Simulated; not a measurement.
Start of a relaxation of rock-salt NbN (1 1 1) on wurtzite GaN (1 0 0) (film strained to the substrate, started from cuts of the bulks and a machine-learned relaxation; slabs Ga10N10 and N8Nb8, which can lie off the formulas), prepared with a machine-learned potential:

```xyz
36
Lattice="5.2431 0.0000 0.0265 0.0000 3.2185 0.0182 -1.6115 1.4924 26.1744" Properties=species:S:1:pos:R:3 pbc="T T T"
Ga     2.6997     1.1799     1.1243
Ga     0.0374     1.0676     2.7424
N      4.8695     1.1537     0.7835
N      1.9895     1.0482     2.9739
Ga     2.6698     2.6524     3.8299
Ga     0.0338     2.6188     5.6137
N      4.6367     2.6640     3.7513
N      1.9990     2.6170     5.6640
Ga     2.6488     1.0012     6.5777
Ga     0.0039     0.9821     8.3878
N      4.6146     1.0036     6.5397
N      1.9707     0.9828     8.4107
Ga     2.6188     2.5864     9.3418
Ga    -0.0329     2.5738    11.1834
N      4.5847     2.5853     9.3387
N      1.9329     2.5855    11.1700
Ga     2.5553     0.9739    12.1165
Ga    -0.0852     0.8675    13.9807
N     -0.7184     0.9586    12.0646
N      1.8182     1.0182    13.8908
N      3.1936     2.8699    16.3699
N      0.4655     1.2390    16.6975
N      1.2170     2.8306    19.0962
N      3.9308     1.2241    19.0170
N     -0.5129     2.8038    21.5500
N      2.2808     1.2051    21.5413
N      3.0333     2.7675    24.1576
N      0.5903     1.1644    24.1858
Nb     2.1952     1.2403    15.8070
Nb    -0.4059     2.8133    17.7718
Nb     0.4719     1.2190    20.3435
Nb     2.9913     2.8348    20.1370
Nb    -1.2376     1.1767    22.8957
Nb     1.3204     2.7979    22.7982
Nb     2.3685     1.1242    25.5475
Nb    -0.4132     2.7353    25.2740
```

Calculation: PBE (plane waves to 420 eV, PAW). Spin–orbit coupling is left out; the runs are not spin-polarised. Its k-point mesh 6×10×1, Fermi–Dirac width 0.05 eV.

Held fixed: cell quantities a, b, gamma; free forces relaxed under 0.04 eV/Å.

**Question.** What does it relax into, and how much energy is released?

**Answer.** The energy falls by 0.504 eV, and the end has space group P1.

```xyz
36
Lattice="5.2429 -0.0001 0.0482 0.0000 3.2185 0.0155 -1.5022 1.4724 25.9600" Properties=species:S:1:pos:R:3 pbc="T T T"
Ga     2.7186     1.1437     1.1493
Ga     0.0697     1.1375     2.6393
N      4.8007     1.1499     0.7171
N      2.0341     1.1349     2.9155
Ga     2.7040     2.7401     3.8077
Ga     0.0572     2.7322     5.5202
N      4.6697     2.7419     3.6582
N      2.0278     2.7314     5.6209
Ga     2.6675     1.1178     6.5424
Ga     0.0259     1.1092     8.3253
N      4.6429     1.1184     6.4808
N      1.9994     1.1090     8.3709
Ga     2.6356     2.7137     9.3228
Ga    -0.0012     2.7048    11.1257
N      4.6108     2.7139     9.2910
N      1.9654     2.7049    11.1571
Ga     2.5998     1.0908    12.1047
Ga    -0.0545     1.0827    13.9391
N     -0.6795     1.0911    12.0135
N      1.8935     1.0838    13.8981
N      3.4534     2.6826    16.1939
N      0.6561     1.0714    16.5669
N      1.3584     2.6690    19.0261
N      3.9777     1.0705    18.7753
N     -0.4896     2.6339    21.3958
N      2.3002     1.0563    21.4333
N      3.0230     2.6208    23.9447
N      0.6855     1.0371    24.0004
Nb     2.4197     1.0754    15.7466
Nb    -0.2279     2.6637    17.6455
Nb     0.4685     1.0451    20.1510
Nb     3.1796     2.6895    19.9397
Nb    -1.1746     1.0016    22.7493
Nb     1.3298     2.6727    22.5900
Nb     2.3815     1.0169    25.3041
Nb    -0.3834     2.6372    25.0144
```
